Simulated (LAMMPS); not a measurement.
Molecular dynamics of Cr (bcc), a cell 115 Å long along the (001) normal (6318 atoms) with 53 % of it melted and the whole then held at 1530 K and zero normal pressure.

Method: classical MD, pair style meam, file MoCoNiVFeAlCr_2nn.meam (LAMMPS).

```json
{
  "interface speed (growth positive)": "60 ± 2 m/s",
  "direction": "the crystal grows",
  "cost": "roughly 40 core-minutes"
}
```

Potential: file MoCoNiVFeAlCr_2nn.meam of the LAMMPS distribution; its header cites Wang, J., Kwon, H., Kim, H.S. et al. A neural network model for high entropy alloy design. npj Comput Mater 9, 60 (2023).

Uncertainties are statistical and leave out the potential's own error.

```tsv
t (ps)	crystalline share
0.000	0.474
2.000	0.503
4.000	0.538
6.000	0.551
8.000	0.576
10.00	0.587
12.00	0.601
14.00	0.639
16.00	0.654
18.00	0.685
20.00	0.704
22.00	0.726
24.00	0.741
26.00	0.763
28.00	0.783
30.00	0.796
32.00	0.819
34.00	0.836
36.00	0.868
38.00	0.908
```
